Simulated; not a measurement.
## Several settings converged on the (110) slab of Fe (cut from a parent of space group no. 229; 5 atoms in the cell)

```
Fe
1.0
    2.47804     0.00000     0.00000
   -3.30405     2.33631     0.00000
    0.00000     0.00000    22.09318
Fe
5
Direct
  0.00000   0.75000   0.31684
  0.00000   0.25000   0.40842
  0.00000   0.75000   0.50000
  0.00000   0.25000   0.59158
  0.00000   0.75000   0.68316
```
Moments meant for the start (each program seeds them in its own way; μB, in the order of the atoms Fe Fe Fe Fe Fe): 4.0 4.0 4.0 4.0 4.0.

Base method: PBE (plane waves, PAW).

Base settings: basis.ecutwfc = 420 eV; kpoints.mp_grid.grid = 10 10 1; hamiltonian.xc = pbe; hamiltonian.pseudopotentials = {kind: paw} (the program's default PAW files); magnetization.spin_polarized = true; scf.occupations.method = gaussian; scf.occupations.width = 0.1 eV.

The count of work is k-points × plane waves × bands × iterations; it is no time. Core times come from one kind of shared machine, to one figure; runs under 30 s give none.

**The k-point mesh**

Only quantities that move along the ladder and can be compared are tabulated.

These are the values that this program gave, and no reference: magnetic slabs can end in a higher state.

| kpoints.mp_grid.grid | free energy less the last step's (meV/atom) | largest difference of a force vector from the last step's (eV/Å) | net moment (μB/atom) | count of work / last |
|---|---|---|---|---|
| 4 4 1 | -15.33 | 0.178 | 2.185 | 0.030 |
| 5 5 1 | 23.70 | 0.111 | 2.402 | 0.036 |
| 6 6 1 | -12.27 | 0.079 | 2.372 | 0.041 |
| 8 8 1 | 7.37 | 0.012 | 2.478 | 0.066 |
| 9 9 1 | -1.86 | 0.029 | 2.434 | 0.078 |
| 10 10 1 | -2.27 | 0.032 | 2.443 | 0.090 |
| 12 12 1 | -1.85 | 0.023 | 2.456 | 0.14 |
| 14 14 1 | -0.29 | 0.012 | 2.458 | 0.17 |
| 16 16 1 | 0.40 | 0.004 | 2.468 | 0.23 |
| 19 19 1 | 0.25 | 0.005 | 2.459 | 0.29 |
| 22 22 1 | 0.24 | 0.001 | 2.464 | 0.39 |
| 26 26 1 | 0.02 | 0.002 | 2.459 | 0.57 |
| 31 31 1 | -0.01 | 0.001 | 2.459 | 0.80 |
| 36 36 1 | 0.00 | 0.000 | 2.460 | 1.0 |

Coarsest kpoints.mp_grid.grid that holds the forces within 0.005 eV/Å of the last step, with all finer ones: 16 16 1, at 0.23 of the last step's count of work; the step before is off by 0.012 eV/Å.

Coarsest kpoints.mp_grid.grid that holds the net moment within 0.05 μB/atom of the last step, with all finer ones: 8 8 1, at 0.066 of the last step's count of work; the step before is off by 0.088 μB/atom.

Coarsest kpoints.mp_grid.grid that holds the free energy within 2 meV/atom of the last step, with all finer ones: 12 12 1, at 0.14 of the last step's count of work; the step before is off by 2.3 meV/atom.

**The depth of the slab**

On the (110) slab of Fe (cut from a parent of space group no. 229; 1 atoms in the cell), and deeper slabs.

Surface energy = (E_slab − N e_bulk)/2A, with e_bulk from the bulk crystal on its finest mesh (897 k-points); errors per atom of slab and bulk, whose meshes differ, grow with N. The bulk cell stands at -5.7 GPa at this level, so the slab is strained in the plane.

The mesh stays at the base's, so the ladder's end is converged at best in this setting alone.

Only quantities that move along the ladder and can be compared are tabulated.

These are the values that this program gave, and no reference: magnetic slabs can end in a higher state.

| atoms | unrelaxed surface energy (J/m²) | count of work / last | core time / last (rough) |
|---|---|---|---|
| 1 | 2.361 | 0.018 | – |
| 2 | 2.448 | 0.035 | – |
| 3 | 2.476 | 0.072 | – |
| 4 | 2.463 | 0.12 | – |
| 5 | 2.465 | 0.16 | 0.2 |
| 7 | 2.460 | 0.28 | 0.3 |
| 8 | 2.446 | 0.37 | 0.2 |
| 9 | 2.456 | 0.45 | 0.4 |
| 11 | 2.444 | 0.66 | 0.4 |
| 14 | 2.433 | 1.0 | 1 |

Smallest size that holds the unrelaxed surface energy within 0.05 J/m² of the last step, with all finer ones: 2, at 0.035 of the last step's count of work; the step before is off by 0.072 J/m².

On the base run: the starting cell has typed, rounded lattice constants, without a prior relaxation at this level. The slab is cut from that crystal, and its faces are unrelaxed. Its lattice was rescaled by up to half a per cent. The magnetic order is the one reached from the typed start; others were not searched systematically.

Left out of this page: 3 runs of the series stopped by limits of time or memory.

Keys are those of the program.
